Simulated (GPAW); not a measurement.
```
Sc3SnB
1.0
    4.57092     0.00000     0.00000
    0.00000     4.57092     0.00000
    0.00000     0.00000     4.57092
Sc Sn B
3 1 1
Direct
  0.50000   0.00000   0.50000
  0.00000   0.50000   0.50000
  0.50000   0.50000   0.00000
  0.00000   0.00000   0.00000
  0.50000   0.50000   0.50000
```

Method: LDA (Perdew-Wang 92), GPAW PAW datasets LDA (gpaw-data 1.0.1) (plane waves; GPAW 25.7.0).

The set-up and first iterations of a GPAW log for Sc₃SnB (Pm-3m, 5 atoms in the cell):

```
Input parameters:
  convergence: {density: 1e-05,
                energy: 1e-05}
  kpts: {gamma: True,
         size: (6, 6, 6)}
  maxiter: 100
  mode: {ecut: 950.0,
         name: pw}
  nbands: -13
  occupations: {fixmagmom: False,
                name: fermi-dirac,
                width: 0.1}
  symmetry: {symmorphic: False,
             tolerance: 0.0005}

species:
  Sc:
    name: Scandium
    Z: 21.0
    valence: 11
    core: 10
    charge: 0.0
    file: Sc.LDA.gz

    # Using partial waves for Sc as LCAO basis

  Sn:
    name: Tin
    Z: 50.0
    valence: 14
    core: 36
    charge: 0.0
    file: Sn.LDA.gz

    # Using partial waves for Sn as LCAO basis

  B:
    name: Boron
    Z: 5.0
    valence: 3
    core: 2
    charge: 0.0
    file: B.LDA.gz

    # Using partial waves for B as LCAO basis

Reference energy: -230753.085732  # eV

Spin-paired calculation

Convergence criteria:
   [... lines left out ...]
  Coarse grid: 35*35*35 grid
  Fine grid: 70*70*70 grid
  Total Charge: 0.000000

Density mixing:
  Method: separate
  Backend: pulay
  Linear mixing parameter: 0.05
  old densities: 5
  Damping of long wavelength oscillations: 50

Hamiltonian:
  XC and Coulomb potentials evaluated on a 70*70*70 grid
  External potential:
    NoExternalPotential

Number of atoms: 5
Number of atomic orbitals: 52
Number of bands in calculation: 38
Number of valence electrons: 50
Bands to converge: occupied

Density initialized from atomic densities
  38 bands from LCAO basis set

Atomic positions and initial magnetic moments

Positions:
   0 Sc     2.285462    0.000000    2.285462    ( 0.0000,  0.0000,  0.0000)
   1 Sc     0.000000    2.285462    2.285462    ( 0.0000,  0.0000,  0.0000)
   2 Sc     2.285462    2.285462    0.000000    ( 0.0000,  0.0000,  0.0000)
   3 Sn     0.000000    0.000000    0.000000    ( 0.0000,  0.0000,  0.0000)
   4 B      2.285462    2.285462    2.285462    ( 0.0000,  0.0000,  0.0000)

Unit cell:
           periodic     x           y           z      points  spacing
  1. axis:    yes    4.570925    0.000000    0.000000    35     0.1306
  2. axis:    yes    0.000000    4.570925    0.000000    35     0.1306
  3. axis:    yes    0.000000    0.000000    4.570925    35     0.1306

  Lengths:   4.570925   4.570925   4.570925
  Angles:   90.000000  90.000000  90.000000

Effective grid spacing dv^(1/3) = 0.1306
     iter     time        total  log10-change:
                         energy   eigst   dens
iter:   1 --:--:--   -35.523667
iter:   2 --:--:--   -34.280036   -0.15  -1.12
iter:   3 --:--:--   -30.856279   +0.33  -1.16
iter:   4 --:--:--   -31.016800   -0.38  -1.65
iter:   5 --:--:--   -31.072109   -0.75  -1.61
```

Question: How does the run end?

Answer: The run ended unconverged after 100 iterations. It gives no final result for the task that was set. The log goes on:

```
   [... 7 lines left out ...]
iter:  13 --:--:--   -31.072394   -2.82  -2.54
iter:  14 --:--:--   -31.068279   -2.17  -2.56
iter:  15 --:--:--   -31.066983   -3.04  -2.84
   [... lines left out ...]
iter:  99 --:--:--   -31.066690c  -7.19  -8.21c
iter: 100 --:--:--   -31.066690c  -7.23  -8.55c

Did not converge!

Here are some tips:

1) Make sure the geometry and spin-state is physically sound.
2) Use less aggressive density mixing.
3) Solve the eigenvalue problem more accurately at each scf-step.
4) Use a smoother distribution function for the occupation numbers.
5) Try adding more empty states.
6) Use enough k-points.
7) Don't let your structure optimization algorithm take too large steps.
8) Solve the Poisson equation more accurately.
9) Better initial guess for the wave functions.

See details here:

    https://gpaw.readthedocs.io/documentation/convergence.html
Traceback (most recent call last):
   [... frames left out ...]
gpaw.KohnShamConvergenceError: Did not converge!  See text output for help.
```

The starting cell comes from a database of computed structures (which also holds hypothetical and non-ambient phases and stackings), without a prior relaxation at this level. Its lattice was rescaled by a random factor within 2.5 % of one. For this run, on top of that: lattice scaled by 0.98.

The run was DFT LDA (Perdew-Wang 92), plane waves, GPAW PAW datasets LDA (gpaw-data 1.0.1). Main settings of its input:

mode: pw
ecut: 950 eV
xc: LDA
kpts: 6 6 6
mesh shift (steps): 0 0 0
occupations.name: fermi-dirac
occupations.width: 0.1 eV
nbands: -13
convergence.density: 1e-05 e/electron
convergence.energy: 1e-05 eV/electron
symmetry.symmorphic: false
symmetry.tolerance: 0.0005
